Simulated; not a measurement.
CoSi, response to strain

Base system: CoSi (space group P2_13, No. 198; a = 4.431 Å; non-magnetic). Axes: x, y, z lie along the cube axes.

Strains are applied to the cell and any free atomic positions relax; under biaxial strain the out-of-plane vector relaxes too; under stress the whole cell relaxes.

Method: PBE, scalar-relativistic without spin-orbit coupling.

Notes on the quantities. energy relative to the base: free energy F; pressure: mean of the normal stresses, compression positive.

| case | shortest interatomic distance | energy relative to the base | space group | pressure |
|---|---|---|---|---|
| base | 2.316 Å | 0 meV/atom | P2_13 (No. 198) | 0.0 GPa |
| biaxial strain +1.30 %, plane normal [001], relaxed out of plane | 2.321 Å | +4.4 meV/atom | P2_12_12_1 (No. 19) | -3.2 GPa |
| uniaxial strain ε_yy = −1.27 % | 2.309 Å | +2.1 meV/atom | P2_12_12_1 (No. 19) | 2.9 GPa |
| uniaxial strain ε_zz = −4.59 % | 2.257 Å | +31 meV/atom | P2_12_12_1 (No. 19) | 12.1 GPa |
| uniaxial strain ε_zz = −1.66 % | 2.306 Å | +3.6 meV/atom | P2_12_12_1 (No. 19) | 3.9 GPa |
| uniaxial stress, 3 GPa tension along z | 2.319 Å | +1.2 meV/atom | P2_12_12_1 (No. 19) | – |
| tensor shear ε_xz = +2.24 % | 2.289 Å | +8.2 meV/atom | P2_1 (No. 4) | 0.3 GPa |

Stability under load was not tested beyond the relaxation. Starting moments died away, wholly or in part, for the base; another magnetic solution may exist. The final runs are not spin-polarised.
